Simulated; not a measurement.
Data:

End structure of N2 on monolayer 1H WS2, one in a 3x3 cell, started at the site 'hollow S-S-S':

```xyz
29
Lattice="9.5622 0.0000 0.0000 -4.7811 8.2811 0.0000 0.0000 0.0000 22.5000" Properties=species:S:1:pos:R:3 pbc="T T T"
W     -0.0012     1.8404    11.2501
W     -1.5942     4.6009    11.2505
W     -3.1879     7.3613    11.2504
W      3.1877     1.8408    11.2485
W      1.5937     4.6006    11.2500
W     -0.0005     7.3613    11.2505
W      6.3742     1.8406    11.2484
W      4.7808     4.6001    11.2485
W      3.1867     7.3620    11.2501
S      1.5946     0.9219    12.8146
S     -0.0003     3.6804    12.8169
S     -1.5945     6.4413    12.8175
S      4.7809     0.9211    12.8159
S      3.1877     3.6803    12.8158
S      1.5936     6.4411    12.8169
S      7.9660     0.9215    12.8154
S      6.3739     3.6802    12.8159
S      4.7801     6.4392    12.8146
S      1.5928     0.9202     9.6836
S     -0.0005     3.6808     9.6841
S     -1.5942     6.4412     9.6844
S      4.7807     0.9195     9.6826
S      3.1866     3.6809     9.6824
S      1.5932     6.4412     9.6841
S      7.9682     0.9203     9.6825
S      6.3752     3.6811     9.6826
S      4.7805     6.4416     9.6836
N      0.0356    -0.0206    15.9339
N      0.8162    -0.4712    16.5686
```

Model: 29-atom slab, 2x2x1 mesh, Fermi-Dirac 0.01 eV, dipole correction, 1 atoms held, the rest relaxed; held to the part of the start's symmetry that mesh and held atoms allow; no spin, no spin-orbit, no U. At the end no host atom lies within bonding distance. In D3-corrected PBE it is, or lies within 0.03 eV of, the lowest of the starts that converged.

A negative adsorption energy means that the adsorbate is more stable on the surface than in its reference.

### Question
What adsorption energy against N2(g) does the program with PBE with D3(BJ) dispersion give?

### Answer
-2.6 kcal/mol

### Question
Predict the change of the step from the bottom to the top vacuum level, against the clean slab from PBE with D3(BJ) dispersion.

### Answer
-0.013 eV
